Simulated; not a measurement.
ZnSnP2 (I-42d, No. 122, 8 atoms in the cell; start mp-4175), treated with PBE-D4 (plane waves, PAW).

Run with plane-wave cutoff 500 eV, 10×10×10 k mesh, gaussian smearing 0.02 eV, scalar-relativistic PAW data made under PBE.

Cell (relaxed at this level):

```cif
data_P8Sn4Zn4
_chemical_formula_sum 'Zn4 Sn4 P8'
_space_group_name_H-M_alt 'I-42d'
_space_group_IT_number 122
_space_group_name_Hall 'I -4 2bw'
_cell_length_a 5.63012
_cell_length_b 5.63012
_cell_length_c 11.29902
_cell_angle_alpha 90.000
_cell_angle_beta 90.000
_cell_angle_gamma 90.000
loop_
_atom_site_label
_atom_site_type_symbol
_atom_site_symmetry_multiplicity
_atom_site_Wyckoff_symbol
_atom_site_fract_x
_atom_site_fract_y
_atom_site_fract_z
_atom_site_occupancy
Zn1 Zn 4 a 0.00000 0.00000 0.00000 1
Sn1 Sn 4 b 0.00000 0.00000 0.50000 1
P1 P 8 d 0.22611 0.25000 0.12500 1
```
(The calculation used a cell of 8 atoms; values per cell refer to that cell.)

Q: Give the computed band gap.

A: 
- band gap = 0.86 eV (on the SCF k mesh)

Note: the relaxation could not lower the start's symmetry, so the cell can be a saddle point above a distorted one.

Spin–orbit coupling is not included.

Computed values are for the static lattice.

The result took roughly 5 core-minutes.

A start named mp-… is a Materials Project structure, which need not be a measured phase.
